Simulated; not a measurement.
Defect calculation: C on the Ga site (C_Ga) in wurtzite GaN

Method: PBE, PAW (plane waves to 420 eV). The supercell holds 96 host sites (3×2×2 repeats of the 8-atom orthorhombic cell), with a 2×2×2 shifted k-point sampling for the final energies. Site at the start: the Ga site. Finite-size correction: monopole term and site-potential alignment. Dielectric constants: PBE linear response of the host. Host gap at this level: 1.71 eV. Finite-size and sampling errors can reach tenths of an eV here. PBE underestimates the host's gap, which shifts levels and can delocalise carriers. Spin–orbit coupling is left out. Each state is the lowest found from its start.

```csv
charge,moment (μB),largest move off a lattice site (Å),image correction with alignment (eV)
+1,not spin-polarised,0.40,0.04
0*,quenched,0.40,–
−1*,not spin-polarised,0.40,–
```

* At this level the carrier isn't localised at the defect: at charge 0 electrons occupy the conduction band; at charge −1 electrons occupy the conduction band. Such a state is shallow or no state of the defect, and this cell gives it no level.

Starting moments that weren't kept: charge 0 began with 1 μB and ended with 0.0.

Only one start was run for each charge, so a lower state can't be ruled out.

Flagged in the runs: a host whose relaxation on this sampling wasn't shown to rest, a strain field that reaches the edge of the cell.
